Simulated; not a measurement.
Checking a run of the unnamed code on AlN (P6_3mc, 4 atoms in the cell). The aim is a self-consistent single point with DFT, LDA (PW92), plane waves, PAW files made with PBE.

Cell that was meant: a = 3.0770 Å, b = 3.0770 Å, c = 4.9342 Å, α = 90.00°, β = 90.00°, γ = 120.00°.

Part of the input:

Unnamed-code input:
```yaml
    - { symbol: N, position_ang: [1.53848554, 0.88824311, 4.34558167] }
    - { symbol: N, position_ang: [-0.00000154, 1.77648889, 1.87849167] }
basis:
  ecutwfc: 210.0 eV
kpoints:
  mp_grid:
    grid: [12, 12, 7]
```

The program printed (abridged):

```
   [... lines left out ...]
PAW frozen core: N, regenerated for the run's functional, and the local potential with it
Initial density: superposition of atomic densities (chi_scale 0.1, normalization cell, long waves kept (reshape's long-wave potential 0.00 eV rms))
Initial wavefunctions: pseudopotential atomic-orbital guess
Eigensolver: davidson
Functional: x = slater, c = lda
SCF iter   1: F=—  HF=-1776.731848 eV  |F-HF|=—  |Δ(HF+E_count)|=         —  Δρ=1.15e-1  dr2=6.07e0  ethr=3.10e-3  ⟨swp⟩=4.7  Hψ=4798  notcnv=0  defer=28
all-band conjugate gradients solve this SCF's bands
preconditioner: auto → none
SCF iter   2: F=—  HF=-1774.815435 eV  |F-HF|=—  |Δ(HF+E_count)|=    1.92e0  Δρ=5.93e-2  dr2=6.22e-1  ethr=3.10e-3  ⟨swp⟩=2.4  Hψ=2450  notcnv=0  defer=96
   [... lines left out ...]
SCF iter   5: F=—  HF=-1774.533640 eV  |F-HF|=—  |Δ(HF+E_count)|=   2.15e-3  Δρ=5.45e-4  dr2=6.19e-5  ethr=2.54e-5  ⟨swp⟩=1.6  Hψ=975  notcnv=0  defer=144
SCF iter   6: F=—  HF=-1774.533611 eV  |F-HF|=—  |Δ(HF+E_count)|=   2.85e-5  Δρ=2.91e-5  dr2=1.32e-7  ethr=3.87e-7  ⟨swp⟩=1.9  Hψ=1260  notcnv=0  defer=5
SCF iter   7: F=-1774.533611 eV  HF=-1774.533611 eV  |F-HF|=2.29e-9  |Δ(HF+E_count)|=   7.21e-8  Δρ=3.63e-6  dr2=4.06e-9  ethr=6.25e-10  ⟨swp⟩=5.4  Hψ=4498  notcnv=0
SCF 1 converged in 7 iterations: F = -1774.533611 eV  dr2 = 4.06e-9
Free energy (F): -1774.533611 eV
Internal energy: -1774.533611 eV  (E = F + TS)
E sigma→0 (E₀):  -1774.533611 eV
Fermi energy:    7.251698 eV
--- Forces (eV/Å), atoms counted from 1 ---
  atom   1  Al    -0.00000000    -0.00000000    -0.04899549
  atom   2  Al     0.00000000     0.00000000    -0.04899549
  atom   3  N     -0.00000000     0.00000000     0.04857112
  atom   4  N      0.00000000     0.00000000     0.04857112
--- Stress (GPa, compression-positive) ---
        9.677999       0.000000      -0.000000
        0.000000       9.677999       0.000000
       -0.000000       0.000000       8.130494
  P = ⅓ Tr σ = 9.1622 GPa (91.622 kbar)
  The stress holds the Pulay correction. Without it, at fixed plane waves, as pw.x and ABINIT print it: P = -59.0094 GPa
```

**Question.** Can these results be used? Check the input.

**Answer.** The run is not sound. The fault is a basis or grid far too coarse for these potentials. The error of an incomplete plane-wave basis or grid does not cancel at such settings. To fix it, restore the cutoff that the potentials need and check convergence. The run converged in 7 iterations without an error; against the sound input the free energy rises by 1.29 eV/atom, the pressure goes from 2.04 to 9.16 GPa, the largest force goes from 0.016 to 0.049 eV/Å and the gap on the mesh goes from 4.513 to 4.159 eV. At a fixed set of plane waves, without the program's Pulay estimate, the pressure is -59.01 GPa against 1.67 GPa.

An input that runs soundly differs in these lines (not the only fix; some lines may just follow from the change or write a value another way):
```diff
-  ecutwfc: 210.0 eV
+  ecutwfc: 420.0 eV
```

With that input, the run converged in 6 iterations: free energy E − TS (on the zero of these files) -1779.7102 eV; top of the valence band (on the code's own zero) 7.18 eV; gap on the k-point mesh 4.51 eV; pressure 2.04 GPa; largest force (vector length) 0.016 eV/Å (DFT, LDA (PW92), plane waves, PAW files made with PBE).

On the sound input: the starting cell comes from a database of computed structures (which also holds hypothetical and non-ambient phases and stackings), without a prior relaxation at this level. Its lattice was rescaled by a random factor within 2.5 % of one. The unnamed code's pressure includes its estimate of the finite-basis (Pulay) stress.
